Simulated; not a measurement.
A structure of tetragonal PbTiO3 (0 0 1) on silicon (0 0 1) (film strained to the substrate, faces as cut) off equilibrium:

```
CELL_PARAMETERS angstrom
      3.86787     0.00000    -0.01915
      0.00000     3.86787    -0.02176
     -0.80787    -1.15406    32.09153
ATOMIC_POSITIONS crystal
  Si 0.99069 0.01305 0.06932
  Si 0.48581 0.00468 0.02717
  Si 0.52024 0.53827 0.15618
  Si 0.00954 0.52723 0.11307
  Si 0.04242 0.06669 0.24202
  Si 0.53136 0.05219 0.19904
  Si 0.56733 0.60285 0.32759
  Si 0.05542 0.58278 0.28490
  Si 0.09445 0.14800 0.41283
  Si 0.58108 0.12119 0.37031
  Si 0.61881 0.68768 0.50190
  Si 0.11765 0.66625 0.45452
  Pb 0.28732 0.34780 0.57680
  Ti 0.84806 0.89818 0.67094
  O  0.83241 0.86789 0.61770
  O  0.78733 0.35155 0.52469
  O  0.36231 0.83561 0.53879
  Pb 0.36645 0.42441 0.73626
  Ti 0.88911 0.95533 0.82760
  O  0.87604 0.93796 0.77403
  O  0.85446 0.40687 0.68927
  O  0.35386 0.90828 0.68934
  Pb 0.41237 0.47665 0.89319
  Ti 0.96982 0.99239 0.97784
  O  0.89462 0.98702 0.92369
  O  0.88981 0.46103 0.84567
  O  0.39293 0.96071 0.84547
```

Method: PBE (plane waves to 420 eV, PAW). No spin–orbit coupling; the runs are not spin-polarised. Its k-point mesh 6×6×1, Fermi–Dirac width 0.05 eV.

**Question.** What forces act on the atoms (eV/Å, in the order given), and what is the pressure?

**Answer.** 
```tsv
atom	Fx	Fy	Fz
Si1	0.236	-0.005	0.334
Si2	-0.080	-0.024	0.190
Si3	0.012	0.001	-0.044
Si4	-0.025	-0.004	-0.052
Si5	0.018	0.046	-0.040
Si6	-0.003	0.037	0.031
Si7	0.000	0.076	0.016
Si8	0.016	0.017	-0.047
Si9	-0.054	0.028	-0.163
Si10	0.063	-0.005	-0.164
Si11	0.167	-0.277	1.067
Si12	-0.330	0.223	-0.062
Pb13	-0.200	-0.230	1.016
Ti14	-0.027	-0.079	-0.069
O15	0.033	0.091	0.094
O16	-0.028	-0.133	-0.604
O17	0.351	0.271	-1.081
Pb18	-0.013	-0.023	-0.118
Ti19	0.017	-0.004	-0.485
O20	0.004	-0.008	0.417
O21	0.007	-0.005	0.056
O22	-0.013	-0.007	0.057
Pb23	-0.042	-0.013	-0.696
Ti24	-0.405	0.051	-1.581
O25	0.301	-0.026	1.524
O26	0.053	0.002	0.179
O27	-0.058	-0.002	0.226
```

Pressure: -0.79 GPa.
